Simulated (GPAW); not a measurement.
Band structure of a sheet of CdI2 (3 atoms in the cell).

```yaml
crystal:
  lattice:
    - [4.24000, 0.00000, 0.00000]
    - [-2.12000, 3.67195, 0.00000]
    - [0.00000, 0.00000, 17.44736]
  atoms:
    - { symbol: Cd, position: [0.00030, 0.98927, 0.50256] }
    - { symbol: I, position: [0.33322, 0.66715, 0.59224] }
    - { symbol: I, position: [0.66648, 0.34358, 0.40520] }
```

Method: PBE, GPAW PAW datasets PBE (gpaw-data 1.0.1) (plane waves; GPAW 25.7.0).

Settings: mode = pw; ecut = 600 eV; xc = PBE; kpts = 6 6 1; mesh shift (steps) = 0 0 0; occupations.name = fermi-dirac; occupations.width = 0.1 eV; nbands = -6; convergence.bands = -4; symmetry.symmorphic = false; symmetry.tolerance = 0.0005; maxiter = 100; bandpath_npoints = 40.

The starting cell was generated: these elements placed on a structure prototype, without a prior relaxation; it need not be a known phase or ordering of this composition. Its atoms were displaced at random. Spin-orbit coupling is off.

Predict the gap along the standard path and the places of the band edges.

The gap along the path is 2.60 eV, from Γ to M; the smallest direct gap on it is 2.80 eV.

Levels in eV from the top of the valence band on the SCF mesh, bands 10 to 17:
```
point     10     11     12     13    14    15    16    17
-----  -----  -----  -----  -----  ----  ----  ----  ----
Γ      -0.49  -0.48  -0.03   0.00  3.01  4.45  5.80  5.98
M      -1.61  -1.54  -0.42  -0.19  2.60  5.14  6.36  6.49
K      -2.42  -2.10  -0.60  -0.50  3.40  6.30  6.48  7.65
```
